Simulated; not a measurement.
Electronic density of states of amorphous gallium oxide (Ga24O36), density 4.63 g/cm³, on a 2×2×2 Γ-centred mesh with a Gaussian width of 0.1 eV; energies count from the Fermi level, whose place inside the gap is arbitrary. Cell and mesh are small, so fine structure isn't converged. Method: PBE, scalar-relativistic without spin-orbit coupling (plane waves to 420 eV, PAW). Sampling: a 2×2×2 Γ-centred mesh; Fermi-Dirac width 0.02 eV; no spin polarisation. At PBE the levels at the filled edge of the gap are localised (band-tail or defect states), and the nearest spread-out levels lie 2.0 eV apart at the zone centre.

A CHGNet melt-quench gave the starting glass, which DFT then relaxed. O atoms were pushed apart under 1.9 Å during the dynamics, to hinder bonds among them. The hot cell started wider than the set density and was brought back towards it in steps. It is the lowest in DFT energy of 2 quenches. It is a model cell: composition and starting density were chosen by hand, and all elements were melted together. No dispersion term was used. A short ab initio anneal came between quench and relaxation. Its density started from a set value of 4.63 and ended at 4.63 g/cm³. Cooling (nominally 440 K/ps over its main leg) ran many orders faster than in experiment, which tends to leave more defects and strain. A cell of this size samples the disorder only roughly. The volume was held where the preparation left it and the shape relaxed, at a PBE pressure of -1.9 GPa (tension). Stress components on the final sampling reach 2.0 GPa.

(E - EF (eV), states/(eV atom)): (-12.00, 0.00); (-11.90, 0.00); (-11.80, 0.00); (-11.70, 0.00); (-11.60, 0.00); (-11.50, 0.00); (-11.40, 0.00); (-11.30, 0.00); (-11.20, 0.00); (-11.10, 0.00); (-11.00, 0.00); (-10.90, 0.00); (-10.80, 0.00); (-10.70, 0.00); (-10.60, 0.00); (-10.50, 0.00); (-10.40, 0.00); (-10.30, 0.00); (-10.20, 0.00); (-10.10, 0.00); (-10.00, 0.00); (-9.90, 0.00); (-9.80, 0.00); (-9.70, 0.00); (-9.60, 0.00); (-9.50, 0.00); (-9.40, 0.00); (-9.30, 0.00); (-9.20, 0.00); (-9.10, 0.00); (-9.00, 0.00); (-8.90, 0.00); (-8.80, 0.00); (-8.70, 0.00); (-8.60, 0.00); (-8.50, 0.00); (-8.40, 0.00); (-8.30, 0.00); (-8.20, 0.00); (-8.10, 0.00); (-8.00, 0.00); (-7.90, 0.02); (-7.80, 0.10); (-7.70, 0.22); (-7.60, 0.28); (-7.50, 0.29); (-7.40, 0.32); (-7.30, 0.32); (-7.20, 0.29); (-7.10, 0.34); (-7.00, 0.39); (-6.90, 0.37); (-6.80, 0.36); (-6.70, 0.36); (-6.60, 0.34); (-6.50, 0.31); (-6.40, 0.24); (-6.30, 0.26); (-6.20, 0.30); (-6.10, 0.31); (-6.00, 0.28); (-5.90, 0.28); (-5.80, 0.28); (-5.70, 0.27); (-5.60, 0.21); (-5.50, 0.22); (-5.40, 0.27); (-5.30, 0.34); (-5.20, 0.36); (-5.10, 0.43); (-5.00, 0.52); (-4.90, 0.51); (-4.80, 0.48); (-4.70, 0.50); (-4.60, 0.52); (-4.50, 0.55); (-4.40, 0.57); (-4.30, 0.53); (-4.20, 0.60); (-4.10, 0.63); (-4.00, 0.64); (-3.90, 0.64); (-3.80, 0.63); (-3.70, 0.60); (-3.60, 0.64); (-3.50, 0.67); (-3.40, 0.63); (-3.30, 0.68); (-3.20, 0.66); (-3.10, 0.61); (-3.00, 0.65); (-2.90, 0.64); (-2.80, 0.66); (-2.70, 0.69); (-2.60, 0.71); (-2.50, 0.74); (-2.40, 0.77); (-2.30, 0.78); (-2.20, 0.79); (-2.10, 0.83); (-2.00, 0.89); (-1.90, 0.95); (-1.80, 0.98); (-1.70, 0.91); (-1.60, 0.80); (-1.50, 0.67); (-1.40, 0.60); (-1.30, 0.58); (-1.20, 0.55); (-1.10, 0.50); (-1.00, 0.38); (-0.90, 0.26); (-0.80, 0.17); (-0.70, 0.14); (-0.60, 0.16); (-0.50, 0.04); (-0.40, 0.00); (-0.30, 0.00); (-0.20, 0.00); (-0.10, 0.00); (0.00, 0.00); (0.10, 0.00); (0.20, 0.00); (0.30, 0.00); (0.40, 0.00); (0.50, 0.01); (0.60, 0.02); (0.70, 0.01); (0.80, 0.00); (0.90, 0.00); (1.00, 0.00); (1.10, 0.00); (1.20, 0.00); (1.30, 0.00); (1.40, 0.02); (1.50, 0.05); (1.60, 0.04); (1.70, 0.02); (1.80, 0.03); (1.90, 0.06); (2.00, 0.07); (2.10, 0.05); (2.20, 0.05); (2.30, 0.07); (2.40, 0.07); (2.50, 0.08); (2.60, 0.09); (2.70, 0.07); (2.80, 0.06); (2.90, 0.10); (3.00, 0.07); (3.10, 0.08); (3.20, 0.09); (3.30, 0.08); (3.40, 0.14); (3.50, 0.19); (3.60, 0.21); (3.70, 0.23); (3.80, 0.17); (3.90, 0.17); (4.00, 0.22); (4.10, 0.23); (4.20, 0.24); (4.30, 0.19); (4.40, 0.22); (4.50, 0.33); (4.60, 0.33); (4.70, 0.25); (4.80, 0.28); (4.90, 0.31); (5.00, 0.29); (5.10, 0.30); (5.20, 0.31); (5.30, 0.36); (5.40, 0.32); (5.50, 0.26); (5.60, 0.24); (5.70, 0.27); (5.80, 0.33); (5.90, 0.36); (6.00, 0.31); (6.10, 0.27); (6.20, 0.31); (6.30, 0.36); (6.40, 0.34); (6.50, 0.34); (6.60, 0.32); (6.70, 0.28); (6.80, 0.29); (6.90, 0.33); (7.00, 0.37); (7.10, 0.42); (7.20, 0.38); (7.30, 0.33); (7.40, 0.29)

The level gap on this mesh is 1.20 eV; the broadening fills part of it in the curve.
